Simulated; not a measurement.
## (GaP)12/(GaAs)6 zinc blende (001) superlattice on GaAs

A (001) superlattice of 12 double layers of GaP and 6 of GaAs (both in the zinc blende type), in-plane lattice that of GaAs; the cell holds Ga18P12As6. Offsets are the edge of GaAs less that of GaP.

Levels used, each named beside its values: PBE (plane waves to 420 eV, PAW); HSE06 (plane waves to 420 eV, PAW). Geometries and values that name no level are of the first. Scalar-relativistic, without spin–orbit coupling; PBE gaps are too small against experiment. Its k-point mesh 8×8×1, Fermi–Dirac width 0.01 eV. HSE06 ran on meshes of its own (5×5×4); its edges and gaps are taken over the mesh and over extra points off it, mostly where PBE has its edges.

* **period**: 49.01 Å
* **in-plane lattice vector**: 4.064 Å
* **strain of bulk GaP held on this lattice, in plane and along the normal**: +4.38 %, then -3.78 %
* **PBE gap of the superlattice over the mesh and listed points off it**: 0.61 eV
* **valence offset, GaAs less GaP (PBE)**: +0.10 eV
* **conduction offset, GaAs less GaP (PBE)**: -0.64 eV
* **valence offset, GaAs less GaP (HSE06 edges on the PBE line-up)**: +0.12 eV
* **conduction offset, GaAs less GaP (HSE06 edges on the PBE line-up)**: -0.56 eV

```xyz
36
Lattice="4.0642 0.0000 0.0000 0.0000 4.0642 0.0000 0.0000 0.0000 49.0083" Properties=species:S:1:pos:R:3 pbc="T T T"
Ga     0.0000     0.0000     0.0259
P      2.0321     0.0000     1.3530
Ga     2.0321     2.0321     2.6796
P      0.0000     2.0321     4.0038
Ga     0.0000     0.0000     5.3282
P      2.0321     0.0000     6.6530
Ga     2.0321     2.0321     7.9779
P      0.0000     2.0321     9.3030
Ga     0.0000     0.0000    10.6283
P      2.0321     0.0000    11.9538
Ga     2.0321     2.0321    13.2793
P      0.0000     2.0321    14.6049
Ga     0.0000     0.0000    15.9305
P      2.0321     0.0000    17.2562
Ga     2.0321     2.0321    18.5818
P      0.0000     2.0321    19.9073
Ga     0.0000     0.0000    21.2327
P      2.0321     0.0000    22.5580
Ga     2.0321     2.0321    23.8832
P      0.0000     2.0321    25.2080
Ga     0.0000     0.0000    26.5328
P      2.0321     0.0000    27.8572
Ga     2.0321     2.0321    29.1814
P      0.0000     2.0321    30.5080
Ga     0.0000     0.0000    31.8351
As     2.0321     0.0000    33.2669
Ga     2.0321     2.0321    34.6979
As     0.0000     2.0321    36.1322
Ga     0.0000     0.0000    37.5664
As     2.0321     0.0000    39.0005
Ga     2.0321     2.0321    40.4346
As     0.0000     2.0321    41.8688
Ga     0.0000     0.0000    43.3029
As     2.0321     0.0000    44.7371
Ga     2.0321     2.0321    46.1714
As     0.0000     2.0321    47.6024
```
